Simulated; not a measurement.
The parent structure is SnO in the litharge type structure (space group P4/nmm, No. 129; a = 3.7701 Å, c = 4.5599 Å; layered, stacked along the Cartesian z axis).

Method: PBEsol-D3(BJ), PAW, cutoff 420 eV, no spin-orbit coupling.

Before the change:

- Shortest interatomic distance: 2.211 Å

One thing is altered: a free-standing slab of 3 layers (12 atoms, 4 a layer) is cut normal to the stacking axis, with 15 Å of vacuum and the in-plane cell relaxed.

Problem. What does the calculation give for the excess energy per area of both faces, shortest interatomic distance and thickness between the outermost nuclei after the change?

Solution. The excess energy per area of both faces (slab less bulk energy over the cell's area: twice a surface energy) comes out as 1.0 J/m² (uncertain by up to 0.1 J/m²); the shortest interatomic distance is still 2.211 Å; the thickness between the outermost nuclei comes out as 11.53 Å.

Slab and bulk use the same in-plane k-mesh (12 × 12), with 1 point along the stacking axis for the slab and 10 for the bulk. Stability against distortions was not tested. All final runs are without spin polarisation.
